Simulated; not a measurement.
Step 2 of the relaxation of Si vacancy + N on the C site + N on the C site in 4H silicon carbide, charge 0: positions (Å) and forces (eV/Å). Method: PBE, PAW (plane waves to 420 eV). 2×2×2 shifted k-points, spin-polarised from a moment of 2 μB. The relaxation began from host sites, with small random moves.

```
95
Lattice="9.2823 0.0000 0.0000 0.0000 10.7182 0.0000 0.0000 0.0000 10.1293" Properties=species:S:1:pos:R:3:forces:R:3 pbc="T T T"
Si     0.0049     0.0082    10.1354   -0.0385   -0.0215   -0.3551
Si    -0.0072     1.8052     2.5319   -0.1265   -0.0559    1.5004
Si    -0.0169     3.5720     7.5873    0.4178    0.1228    0.1227
Si     1.5576     0.8887     7.5959   -0.4017    0.3534   -0.1002
Si     1.5524     2.6913     5.0879   -1.3993   -0.5562   -1.2066
Si     1.5383     2.6795    10.1404    0.0572    0.0584   -0.3933
Si     1.5424     4.4667     2.5275   -0.0555    0.1022    0.1434
C     -0.0066     0.0201     1.9066    0.5354   -0.1912    0.4305
C     -0.0027     0.0176     7.1433   -0.2452   -0.4487    0.4545
N     -0.0290     1.9025     4.4006    0.4738    1.3286   -0.4663
C     -0.0038     3.5726     9.4909    0.0273    0.0483    0.0667
C      1.5496     0.9026     9.5088    0.1625   -0.0507    0.1175
C      1.5274     2.6872     1.8920    0.3817   -0.1471    0.3358
C      1.5283     2.6848     6.9411    0.2674   -0.0979    0.5859
C      1.5454     4.4795     4.4339    0.2708   -0.1577    0.0690
Si     0.0105     5.3776     5.0578   -0.2100   -0.2180    0.0745
Si    -0.0012     5.3617    10.1194   -0.0452   -0.0866    0.1323
Si    -0.0066     7.1513     2.5202   -0.0050   -0.0147    0.1872
Si    -0.0121     8.9154     7.6237    0.2576    0.3479   -1.0037
Si     1.5466     6.2452     7.5879    0.0665    0.2090    0.0708
Si     1.5836     8.0441     5.0803   -0.5032    0.9866   -1.0651
Si     1.5481     8.0393    10.1294    0.0292    0.0173    0.0469
Si     1.5549     9.8026     2.5442   -0.0773    0.5770    1.1296
C     -0.0051     5.3618     1.8938    0.1166    0.0523   -0.0687
C      0.0017     5.3555     6.9610   -0.0261    0.0818   -0.0848
C     -0.0160     7.1584     4.4402    1.3301   -0.0448   -0.3427
C      0.0055     8.9304     9.4999   -0.0819   -0.0730    0.5711
C      1.5428     6.2552     9.5021    0.0729    0.0236   -0.1519
C      1.5469     8.0433     1.9077   -0.0059   -0.2065   -0.1662
C      1.5689     8.0432     6.9439   -0.4174    0.0296    0.4823
N      1.6640     9.7582     4.3914    0.8892   -0.6286   -0.4087
Si     3.0848     0.0006     5.0496   -0.8096   -0.9458   -0.1468
Si     3.0946     0.0000    10.1347   -0.0797    0.0326   -0.1723
Si     3.1039     1.7886     2.5082   -0.5186   -0.0834    0.4646
Si     3.1005     3.5785     7.5992   -0.2463   -0.0598   -0.2122
Si     4.6371     0.9037     7.5979   -0.3296   -0.2782   -0.0271
Si     4.6270     2.6572     5.0544    0.1788    0.6398    0.2433
Si     4.6401     2.6901    10.1214   -0.0437   -0.2905    0.0272
Si     4.6388     4.4659     2.5295   -0.0454   -0.0376    0.1051
C      3.0885     0.0050     1.8895    0.1247   -0.2614    0.3707
C      3.0617    -0.0068     6.9603    0.6504    0.0766   -0.3353
C      3.0899     1.7756     4.4565   -0.6549   -0.0168   -0.7820
C      3.0905     3.5725     9.5021   -0.0944    0.0049   -0.0567
C      4.6346     0.8918     9.5035   -0.0305    0.1992   -0.1528
C      4.6288     2.6779     1.8903    0.2825    0.2094   -0.0330
C      4.6400     2.6756     6.9492   -0.0547    0.0774    0.1798
C      4.6391     4.4598     4.4401   -0.1209   -0.2162   -0.1286
Si     3.1014     5.3574     5.0652   -0.0541    0.1291   -0.0943
Si     3.0892     5.3587    10.1227    0.1074    0.0702    0.0693
Si     3.1019     7.1452     2.5307   -0.1201   -0.0680    0.0927
Si     3.1008     8.9377     7.5952   -0.0237   -0.1158    0.0333
Si     4.6438     6.2616     7.5953    0.0078   -0.0713   -0.0243
Si     4.6552     8.0407     5.0632   -0.0031    0.0385   -0.0745
Si     4.6427     8.0402    10.1232    0.0183   -0.0524   -0.0004
Si     4.6605     9.8152     2.5288   -0.3747    0.1892    0.0349
C      3.0901     5.3515     1.8957    0.0273    0.1757   -0.0762
C      3.0964     5.3666     6.9645    0.0599   -0.1569   -0.0041
C      3.1076     7.1451     4.4346    0.0426   -0.2372    0.0858
C      3.0959     8.9317     9.5004   -0.0478    0.0194    0.0042
C      4.6445     6.2511     9.4962   -0.1062    0.0365    0.0519
C      4.6396     8.0334     1.8896    0.1389    0.0225    0.0274
C      4.6498     8.0435     6.9600   -0.1014    0.0492    0.0177
C      4.6373     9.8211     4.4320    0.1019    0.3105    0.1152
Si     6.1943     0.0158     5.0669    0.0793   -0.0604    0.0870
Si     6.1825     0.0029    10.1118    0.0742    0.0958    0.2013
Si     6.1828     1.7960     2.5311    0.0054   -0.1379   -0.1402
Si     6.1869     3.5711     7.5832   -0.1235    0.1721   -0.0087
Si     7.7189     0.9209     7.5863    0.1705   -0.3432   -0.0218
Si     7.7480     2.7099     5.0595    0.5905   -0.7263   -0.8147
Si     7.7356     2.6850    10.1275   -0.0725   -0.0361    0.0416
Si     7.7355     4.4789     2.5338   -0.0388   -0.1794   -0.0201
C      6.1835     0.0067     1.8849   -0.0889    0.1955   -0.2009
C      6.1684     0.0049     6.9801    0.2862    0.1707   -0.3678
C      6.1664     1.8093     4.4295    0.7948   -0.2522    0.0747
C      6.1854     3.5681     9.4896    0.0730    0.0661    0.0019
C      7.7371     0.9036     9.5130   -0.1577    0.0018   -0.1071
C      7.7320     2.6861     1.8964   -0.0674    0.0714    0.0887
C      7.7407     2.7016     6.9413   -0.2051   -0.2800    0.0403
C      7.7371     4.4882     4.4306   -0.1153    0.0461    0.1687
Si     6.1770     5.3554     5.0648    0.2157    0.1456   -0.1132
Si     6.1865     5.3547    10.1212    0.0405    0.0370    0.0815
Si     6.1909     7.1403     2.5306    0.0123    0.1148   -0.0607
Si     6.1900     8.9365     7.5926    0.0596   -0.0812   -0.0473
Si     7.7361     6.2416     7.5961   -0.1020    0.0822   -0.0681
Si     7.7734     8.0143     5.0562   -0.8333    0.8834    0.4260
Si     7.7321     8.0317    10.1131    0.0101    0.0645    0.1418
Si     7.7294     9.8524     2.4981    0.0135   -0.5994    0.7258
C      6.1841     5.3517     1.8968    0.0040    0.0833   -0.1351
C      6.1833     5.3593     6.9579    0.0048   -0.0598    0.0822
C      6.1933     7.1443     4.4308   -0.0576   -0.2071    0.0639
C      6.1855     8.9374     9.4921    0.0753   -0.1028    0.0594
C      7.7362     6.2469     9.4955   -0.0887   -0.0404   -0.0405
C      7.7350     8.0313     1.8766   -0.0367    0.2574   -0.0109
C      7.7283     8.0221     6.9678    0.2089    0.1467   -0.0800
C      7.6022     9.7465     4.3763   -0.3312   -0.2581   -0.3570
```

The cell's energy here lies 0.65 eV above the relaxed end, reached after 6 steps.
